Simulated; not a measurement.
C_O (HfSiO4 (I4_1/amd) host)

Computed with PBE, PAW (plane waves to 420 eV). Cell: 96 sites, √2×√2×2 of the conventional cell; final energies on a 2×2×2 shifted mesh. Site at the start: the O site. Energies of charged states are corrected for periodic images (point charge plus alignment at distant sites). Dielectric constants: PBE linear response of the host. Host gap at this level: 5.31 eV. Finite-size and sampling errors can reach tenths of an eV here. The semilocal functional narrows the gap, so deep levels can fall outside it. Spin–orbit coupling is left out, which matters for these heavy elements. Each state is the lowest found from its start.

Formation energies E_f are given with the Fermi level at the valence-band maximum. Chemical conditions: Hf-rich (Δμ(O) = -4.22 eV, Δμ(C) = -0.41 eV, bounded by monoclinic HfO2, 6H silicon carbide; only phases computed here count, gases as isolated molecules at 0 K); O-rich (Δμ(O) = 0.00 eV, Δμ(C) = -4.05 eV, bounded by monoclinic HfO2, CO2 (Pa-3); only phases computed here count, gases as isolated molecules at 0 K); Si-rich (Δμ(O) = -4.22 eV, Δμ(C) = -0.41 eV, bounded by monoclinic HfO2, 6H silicon carbide; only phases computed here count, gases as isolated molecules at 0 K). Reference phases: C: graphite, O: O2 molecule in a box.

Charges from 0 to −2 were run; one beyond them could lie lower near a band edge.

```csv
charge,moment (μB),largest move off a lattice site (Å),image correction with alignment (eV),"E_f, Hf-rich (eV)","E_f, O-rich (eV)","E_f, Si-rich (eV)",above the lowest spin state (eV)
0,2.0,0.18,0.00,4.88,12.75,4.88,0.00
0,not spin-polarised,0.15,0.00,5.36,13.23,5.36,0.48
−1,1.0,0.14,0.14,7.18,15.04,7.18,0.00
−2,not spin-polarised,0.20,0.53,10.38,18.24,10.38,0.00
```

Transition levels above the valence-band maximum: ε(0/−1) = 2.29 eV; ε(−1/−2) = 3.20 eV. On the lower envelope of the bound states, inside the gap: (0/−1) at 2.29 eV; (−1/−2) at 3.20 eV.

Flagged in the runs: a host whose relaxation on this sampling wasn't shown to rest, a strain field that reaches the edge of the cell.

All states together cost around 5 core-hours (rough).
